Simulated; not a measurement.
A structure of (Ge,Sn) alloy cell Sn3Ge5 (diamond start) off equilibrium:

```
CELL_PARAMETERS angstrom
      0.00346     6.10979     6.10675
      6.11021     0.00000     6.11021
      6.10675     6.10979     0.00346
ATOMIC_POSITIONS crystal
  Ge 0.00832 0.97084 0.00832
  Ge 0.00180 0.99820 0.50180
  Ge 0.00832 0.51252 0.00832
  Ge 0.98232 0.51768 0.48232
  Ge 0.50180 0.99820 0.00180
  Ge 0.50832 0.97084 0.50832
  Ge 0.48232 0.51768 0.98232
  Ge 0.50832 0.51252 0.50832
  Sn 0.11844 0.13156 0.11844
  Sn 0.12520 0.13665 0.62521
  Ge 0.13038 0.61962 0.13038
  Sn 0.12520 0.61294 0.62521
  Sn 0.62521 0.13665 0.12520
  Sn 0.61844 0.13156 0.61844
  Sn 0.62521 0.61294 0.12520
  Ge 0.63038 0.61962 0.63038
```

Computed with PBE (plane waves to 420 eV, PAW). No spin–orbit coupling. Its k-point mesh 4×4×4, Fermi–Dirac width 0.01 eV.

**Question.** What forces act on the atoms (eV/Å, in the order given), and what is the pressure?

**Answer.** 
| atom | Fx | Fy | Fz |
|---|---|---|---|
| Ge1 | 0.539 | -0.497 | 0.539 |
| Ge2 | 0.000 | 0.030 | 0.000 |
| Ge3 | -0.539 | -0.497 | -0.539 |
| Ge4 | 0.000 | 0.935 | 0.000 |
| Ge5 | 0.000 | 0.030 | 0.000 |
| Ge6 | 0.539 | -0.497 | 0.539 |
| Ge7 | 0.000 | 0.935 | 0.000 |
| Ge8 | -0.539 | -0.497 | -0.539 |
| Sn9 | 0.000 | 0.538 | 0.000 |
| Sn10 | -0.590 | -0.014 | -0.590 |
| Ge11 | 0.000 | -0.481 | 0.000 |
| Sn12 | 0.590 | -0.014 | 0.590 |
| Sn13 | -0.590 | -0.014 | -0.590 |
| Sn14 | 0.000 | 0.538 | 0.000 |
| Sn15 | 0.590 | -0.014 | 0.590 |
| Ge16 | 0.000 | -0.481 | 0.000 |

Pressure: 0.03 GPa.
